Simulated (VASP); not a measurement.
## PtTe2: stress against strain

PtTe2 (1T layered, P-3m1, 25.919 Å³/atom and stress up to 0.06 GPa in the relaxed cell, c along z) under a strain ε along c (axis z), the other axes held. PBE in VASP (plane waves, PAW), 480 eV, 14×14×10 Γ-centred mesh, Methfessel-Paxton smearing 0.10 eV; ions are relaxed, or left where forces stay under 0.02 eV/Å, within the symmetry of each cell. Against the start cell, which lies near the measured one, the relaxed cell differs by 5.9 % in volume and 3.1 % in c; the values below rest on it. Stress is positive for a compressed cell.

Here s stands for strain and y for stress zz.

| strain (%) | stress zz (GPa) |
|---|---|
| -3.00 | ? |
| -1.50 | 0.63 |
| -1.00 | 0.42 |
| -0.50 | 0.23 |
| 0.00 | 0.02 |
| 0.50 | -0.14 |
| 1.00 | -0.30 |
| 1.50 | -0.45 |

Using a straight line, estimate the missing y at s = -3.00 from the other rows, showing the fit.

Means: s 0, y 0.059. About the means, the sum of products is -2.5250 and the sum of squares of s is 7.0000; the slope is their ratio. Least squares gives y = 0.059 - 0.3607·s. Residuals (row less fit): 0.030, 0.000, -0.009, -0.039, -0.019, 0.002, 0.032; standard error 0.028 (degrees of freedom: 5). The slope gives the elastic constant C33 = about 36 GPa. At the withheld row, y = 0.059 - 0.3607 × (-3.0) = 1.141 GPa. The calculation gives 1.35 GPa, 0.209 GPa above the prediction (11.6 % of the range of y in the table). The row lies outside the fitted rows, so this is an extrapolation. From the scatter of the fitted rows alone, a prediction at this place has a standard error of 0.043 GPa, so the miss is 4.9 times that.

A polynomial of degree 2 through the 12 other runs of the series gives 1.35 there, so most of the miss is curvature that the fit leaves out. In a metal these values are sensitive to mesh and smearing; energies are taken to zero smearing, stresses follow the free energy. The runs aren't spin-polarised. Spin-orbit coupling is left out, which can shift these values for the heavy elements here. Rows are the converged runs of the series near zero and its far end, less any whose ions stayed unrelaxed beside relaxed ones; series whose fitted rows scatter by over a few per cent of the range, as at a crossing or softening among them, aren't shown in this form. Most that stay on the fit to the last digits aren't either.
